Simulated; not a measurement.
Surface: wurtzite AlN(10-10), 3x2 cell, 3 double layers, lowest double layer fixed; cell 9.3 x 10.0 Å; about 6 Å thick over the host's atoms, 24 atoms held. Level of theory: PBE-D3(BJ) (plane waves to 420 eV, PAW). Sampling: 1x1x1 k points. The slab states were run without spin polarisation. A thicker slab, a larger cell or a denser mesh can move such energies by a tenth of an eV or more. Barriers come from a climbing-image nudged elastic band between relaxed ends, or a saddle search from its top (force threshold 0.05 eV/Å), without zero-point or thermal terms. The saddle order is not shown. The ends were relaxed from one prepared geometry each.

Step: CH4 dissociates at its C-H bond, C on Al and H on N (to an N site 1.8 Å from the first). Bonds to break: C(a0)-H(a1). Bonds to form or keep: N(36)-H(a1), Al(37)-C(a0).

Relaxed start, atoms near the reaction:

| atom | x (Å) | y (Å) | z (Å) |
|---|---|---|---|
| Al(2) | 1.559 | 2.439 | 6.443 |
| N(3) | 1.570 | 4.339 | 6.373 |
| N(12) | 0.007 | 6.837 | 7.221 |
| Al(13) | 0.008 | 5.082 | 6.982 |
| Al(14) | 1.563 | 7.415 | 6.443 |
| N(15) | 1.556 | 9.315 | 6.355 |
| Al(16) | 1.567 | 4.956 | 4.516 |
| N(17) | 1.558 | 6.851 | 4.559 |
| N(24) | 3.114 | 1.848 | 7.215 |
| Al(25) | 3.114 | 10.050 | 6.978 |
| Al(26) | 4.669 | 2.439 | 6.443 |
| N(27) | 4.659 | 4.339 | 6.373 |
| N(31) | 3.114 | 4.362 | 3.665 |
| N(36) | 3.114 | 6.852 | 7.212 |
| Al(37) | 3.114 | 5.076 | 7.071 |
| Al(38) | 4.666 | 7.415 | 6.443 |
| N(39) | 4.673 | 9.315 | 6.355 |
| Al(40) | 4.662 | 4.956 | 4.516 |
| N(41) | 4.670 | 6.851 | 4.559 |
| Al(42) | 3.114 | 7.444 | 3.725 |
| N(60) | 6.222 | 6.837 | 7.221 |
| Al(61) | 6.221 | 5.082 | 6.982 |
| C(a0) | 3.096 | 4.305 | 9.554 |
| H(a1) | 3.123 | 5.365 | 9.238 |
| H(a2) | 3.108 | 3.529 | 8.757 |
| H(a3) | 2.176 | 4.156 | 10.129 |
| H(a4) | 3.979 | 4.128 | 10.178 |

Question: What does the calculation give for this step?

Answer: Barrier 0.65 eV forward and 1.71 eV back, reaction energy -1.06 eV.

Question: How long are the bonds that change, at the top of the path?

Answer: 
| pair | start (Å) | top (Å) | end (Å) |
|---|---|---|---|
| N(36)-H(a1) | 2.51 | 1.46 | 1.03 |
| Al(37)-C(a0) | 2.60 | 2.15 | 1.97 |
| C(a0)-H(a1) | 1.11 | 1.38 | 2.82 |
